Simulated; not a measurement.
Cost and result by functional for the surface energy of the (20-21) surface of hcp Cd in its 1x1 cell, outermost plane spacing 0.21 Å in the ideal cut, in the program (plane waves, PAW). Single points on the PBE structure, on one kind of machine; costs are rough ratios of the slab run's core time (references not counted) to the cheapest single point. r2SCAN's cost holds its higher cutoff (500 against 420 eV). Differences are taken against r2SCAN for comparison alone: no measured value is at hand, so the table doesn't rank accuracy.

Set-up: 18 atoms, 10.5 Å thick at the start (thin: gaps and levels are the slab's own); mesh 12x4x1; 0.1 eV smearing; dipole correction on; all atoms relaxed, the outermost ones moving far from the ideal cut, so that all energies here are of a strongly rearranged surface; held to the part of the start's symmetry that mesh and held atoms allow; no spin, no spin-orbit, no U. These notes are the PBE run's.

```tsv
functional	relative cost	surface energy (J/m²)	less r2SCAN (J/m²)
RPBE	1	0.16	-0.28
LDA	1	0.58	0.14
PBEsol	1	0.50	0.06
r2SCAN	2	0.44	0.00
PBE (the relaxed run's value)	–	0.31	-0.14
```

The values span 0.42 J/m², while the single points' costs differ by a factor of roughly 2. Differences are of unrounded values.

The program is an electronic-structure code.
